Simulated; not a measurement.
# Response to strain in Ca

The parent structure is Ca in the fcc (Cu type) structure (space group Fm-3m, No. 225; relaxed with 0.1 eV smearing).

```yaml
crystal:
  lattice:
    - [0.00000, 2.76325, 2.76325]
    - [2.76325, 0.00000, 2.76325]
    - [2.76325, 2.76325, 0.00000]
  atoms:
    - { symbol: Ca, position: [0.00000, 0.00000, 0.00000] }
```

Cartesian axes are those of the cell as printed.

Strains are applied to the cell and any free atomic positions relax; under biaxial strain the out-of-plane vector relaxes too.

Method: PBE (PAW, spin-orbit coupling left out).

```json
[
 {"biaxial strain, plane normal [111], relaxed out of plane (%)": "0", "out-of-plane strain (%)": "0.00"},
 {"biaxial strain, plane normal [111], relaxed out of plane (%)": "0.42", "out-of-plane strain (%)": "-0.13"},
 {"biaxial strain, plane normal [111], relaxed out of plane (%)": "0.83", "out-of-plane strain (%)": "?"},
 {"biaxial strain, plane normal [111], relaxed out of plane (%)": "1.25", "out-of-plane strain (%)": "-0.45"},
 {"biaxial strain, plane normal [111], relaxed out of plane (%)": "1.67", "out-of-plane strain (%)": "-0.62"},
 {"biaxial strain, plane normal [111], relaxed out of plane (%)": "2.08", "out-of-plane strain (%)": "-0.78"},
 {"biaxial strain, plane normal [111], relaxed out of plane (%)": "2.5", "out-of-plane strain (%)": "-0.95"}
]
```

### Question
Fit ε⊥ = −νε + γε² (strains in %) to the rows shown and predict the withheld row.

### Answer
Least squares on the printed values gives ν = 0.34 (the biaxial Poisson response) and γ = -0.018 (largest residual 0.01 %); this predicts -0.29 %, and the run gives -0.29 %, in agreement.

Whether these cells are dynamically stable was not tested.
